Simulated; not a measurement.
Formation energy of the localised charge states of V_Si+B_C in 4H silicon carbide (start: the Si(k) site; C(h) 1.89 Å away; 96-site cell, 2×2×2 shifted sampling) against the Fermi level, C-rich (Δμ(C) = 0.00 eV, Δμ(Si) = -0.41 eV, Δμ(B) = -0.13 eV, bounded by B4C (Cm); only phases computed here count, gases as isolated molecules at 0 K). These are PBE, PAW (plane waves to 420 eV) values and carry that method's errors.

Charges with a result: 0, −1, −2. Others weren't obtained, and one of them could lie lower, also by skipping a charge.

Cell and caveats: 96-site cell; 2×2×2 shifted k-points; host gap 2.23 eV; charged states image-corrected; corrections reach 1.1 eV, so highly charged states may be off by several tenths; flagged in the runs: a host whose relaxation on this sampling wasn't shown to rest.

```
E_F − E_VBM (eV)  q = 0  q = −1  q = −2
----------------  -----  ------  ------
0.00               7.98    8.57   10.09
0.28               7.98    8.29    9.53
0.56               7.98    8.01    8.98
0.83               7.98    7.73    8.42
1.11               7.98    7.45    7.86
1.39               7.98    7.17    7.31
1.67               7.98    6.90    6.75
1.95               7.98    6.62    6.20
2.23               7.98    6.34    5.64
```

Crossings of the lowest lines: (0/−1) at 0.59 eV; (−1/−2) at 1.52 eV.
